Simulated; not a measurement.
For SnO2 (P4₂/mnm, No. 136, 12 atoms in the cell; start mp-1041584), PBEsol (plane waves, PAW) gives:

| Property | Value |
|---|---|
| cohesive energy | 5.18 eV/atom |
| band gap | 0.92 eV |

### Question
What does r²SCAN (PAW) give for the same quantities?

### Answer

- cohesive energy: 4.85 eV/atom (shrinks by 0.33 eV/atom)
- band gap: 1.77 eV (increases by 0.85 eV)

Changes are worked out from the printed values.

Unless a cell is named, each level is at its own relaxed cell (PBEsol 12.18, r²SCAN 12.09 Å³/atom).

Levels without +SOC leave out spin–orbit coupling, which shifts energies and cells of such heavy elements.

Levels without +SOC have no spin–orbit coupling; where heavier elements are present it shifts gaps, mostly down, and can invert bands. Density-functional gaps are differences of (generalised) Kohn–Sham levels.

Caveats: the relaxation could not lower the start's symmetry, so the cell can be a saddle point above a distorted one (PBEsol, r²SCAN). The program's density-functional and Hartree–Fock values are scalar-relativistic unless marked +SOC, with PAW data made under PBE.

A start named mp-… is a Materials Project structure, which need not be a measured phase.
